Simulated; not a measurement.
Base system: W in the fcc (Cu type) structure (space group Fm-3m, No. 225; a = 3.999 Å; relaxed with 0.1 eV smearing). Axes: x, y, z lie along the cube axes.

The values are results of DFT with PBEsol, PAW potentials and a 420 eV plane-wave cutoff, without spin-orbit coupling, not measurements.

Base values:

- Band gap: zero
- Shortest interatomic distance: 2.828 Å
- Pressure: 0.0 GPa

One thing is altered: the cell is compressed by 4.23 % along y with no lateral relaxation; the atoms relax in the strained cell.

### Question
How does this affect the band gap?

### Answer
The band gap is still zero.

### Question
What happens to the shortest interatomic distance?

### Answer
The shortest interatomic distance decreases by 0.0592 Å (2.828 Å → 2.768 Å).

### Question
What happens to the energy relative to the base?

### Answer
The energy rises by 9.0 meV/atom.

### Question
Predict the new pressure.

### Answer
The pressure (mean of the normal stresses, compression positive) goes from zero to 14.0 GPa.

Fcc W is held here by its cubic symmetry: it is elastically unstable against a volume-conserving tetragonal distortion, which leads towards bcc. In the strained cell the compressive stress is accordingly larger across y (18.7 GPa) than along it (4.7 GPa). All final runs are without spin polarisation. This is not the structure that W has at room temperature and ambient pressure.
